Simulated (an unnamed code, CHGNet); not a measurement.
# Rock-salt LaN: equilibrium lattice constant a by level of theory

No measured value is used here.

| level (code) | value (Å) |
|---|---|
| CHGNet-r²SCAN | 5.300 |
| LDA (unnamed code) | ? |
| BLYP (unnamed code) | 5.378 |
| PBE (unnamed code) | ? |
| PBEsol+SOC (unnamed code) | ? |
| revPBE (unnamed code) | 5.337 |
| PBE-D4 (unnamed code) | ? |
| r²SCAN (unnamed code) | 5.305 |
| r²SCAN+SOC (unnamed code) | 5.305 |
| r²SCAN+rVV10 (unnamed code) | 5.290 |
| HSE06 (unnamed code) | 5.287 |
| PBE0 (unnamed code) | 5.289 |

Problem. Fill in the missing entries.

Solution. 
- LDA (unnamed code), value (Å): 5.217
- PBE (unnamed code), value (Å): 5.311
- PBEsol+SOC (unnamed code), value (Å): 5.251
- PBE-D4 (unnamed code), value (Å): 5.266

Cutoffs and k meshes differ between the levels. The unnamed code's density-functional and Hartree–Fock values are scalar-relativistic unless marked +SOC, with PAW data made under PBE.

Machine-learned potentials (CHGNet-r²SCAN) are trained on DFT data: a solid inside that data is no test of them.
